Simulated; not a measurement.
W, response to strain

Base system: W in the bcc (W type) structure (space group Im-3m, No. 229; relaxed with 0.1 eV smearing).

```xyz
1
Lattice="-1.5919 1.5919 1.5919 1.5919 -1.5919 1.5919 1.5919 1.5919 -1.5919" Properties=species:S:1:pos:R:3 pbc="T T T"
W      0.0000     0.0000     0.0000
```

Cartesian axes are those of the cell as printed.

Strains are applied to the cell and any free atomic positions relax.

Calculations: PBE (PAW; 420 eV plane waves; spin-orbit coupling left out).

Notes on the quantities. pressure: mean of the normal stresses, compression positive; energy relative to the base: free energy F.

```
change                       pressure  energy relative to the base  volume per atom
---------------------------  --------  ---------------------------  ---------------
base                          0.0 GPa                   0 meV/atom         16.14 Å³
tensor shear ε_xy = +1.43 %   0.2 GPa                +5.8 meV/atom         16.13 Å³
tensor shear ε_xy = +0.29 %   0.0 GPa                +0.2 meV/atom         16.14 Å³
tensor shear ε_xy = +1.14 %   0.1 GPa                +3.7 meV/atom         16.13 Å³
tensor shear ε_xy = +0.86 %   0.1 GPa                +2.1 meV/atom         16.14 Å³
tensor shear ε_xy = +1.71 %         …                            …         16.13 Å³
tensor shear ε_xy = +0.57 %   0.0 GPa                +0.9 meV/atom         16.14 Å³
tensor shear ε_xy = +2.00 %   0.4 GPa                 +11 meV/atom         16.13 Å³
```

Question: What belongs in the blanks?

Answer: 
- tensor shear ε_xy = +1.71 %, pressure: 0.3 GPa
- tensor shear ε_xy = +1.71 %, energy relative to the base: +8.3 meV/atom

Whether these cells are dynamically stable was not tested. All final runs are without spin polarisation.
